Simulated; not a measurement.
A 47-atom cell of Ru vacancy + Rh on the Ru site in hcp Ru, charge 0, off equilibrium (a step of a relaxation). Calculation: PBE, PAW (plane waves to 420 eV). 4×4×4 shifted k-points, no spin polarisation. The relaxation began from host sites. No random moves were made, so the site's symmetry is held.

```
47
Lattice="8.164 0.000 0.000 0.000 9.427 0.000 0.000 0.000 8.586" Properties=species:S:1:pos:R:3 pbc="T T T"
Rh     0.000     3.098     3.202
Ru     1.330     0.795     3.215
Ru     1.360     3.914     1.058
Ru     0.000     1.573     5.375
Ru     0.000     3.090     7.521
Ru     1.323     0.807     7.518
Ru     1.352     3.924     5.385
Ru     0.000     6.292     1.074
Ru     0.000     7.880     3.220
Ru     1.362     5.498     3.225
Ru     1.353     8.663     1.071
Ru     0.000     6.297     5.368
Ru     0.000     7.882     7.512
Ru     1.356     5.494     7.513
Ru     1.365     8.660     5.365
Ru     2.745     1.569     1.071
Ru     2.721     3.136     3.221
Ru     4.082     0.777     3.222
Ru     4.082     3.933     1.070
Ru     2.713     1.563     5.367
Ru     2.708     3.135     7.511
Ru     4.082     0.781     7.510
Ru     4.082     3.916     5.367
Ru     2.683     6.289     1.072
Ru     2.711     7.854     3.217
Ru     4.082     5.497     3.220
Ru     4.082     8.634     1.074
Ru     2.717     6.287     5.368
Ru     2.714     7.856     7.514
Ru     4.082     5.497     7.510
Ru     4.082     8.644     5.367
Ru     5.419     1.569     1.071
Ru     5.443     3.136     3.221
Ru     6.834     0.795     3.215
Ru     6.804     3.914     1.058
Ru     5.451     1.563     5.367
Ru     5.456     3.135     7.511
Ru     6.841     0.807     7.518
Ru     6.812     3.924     5.385
Ru     5.481     6.289     1.072
Ru     5.453     7.854     3.217
Ru     6.802     5.498     3.225
Ru     6.811     8.663     1.071
Ru     5.447     6.287     5.368
Ru     5.450     7.856     7.514
Ru     6.808     5.494     7.513
Ru     6.800     8.660     5.365
```

Which atoms (counted from 1) feel the largest forces, and how much energy is released by the end of this relaxation?


| atom | Fx | Fy | Fz | size (eV/Å) |
|---|---|---|---|---|
| Ru5 | 0.00 | 0.18 | 0.06 | 0.19 |
| Ru6 | 0.14 | -0.10 | 0.04 | 0.18 |
| Ru38 | -0.14 | -0.10 | 0.04 | 0.18 |
| Rh1 | 0.00 | 0.17 | -0.05 | 0.17 |
| Ru37 | -0.14 | 0.09 | -0.02 | 0.16 |
| Ru21 | 0.14 | 0.09 | -0.02 | 0.16 |
Relaxation lowers the energy by 0.014 eV.
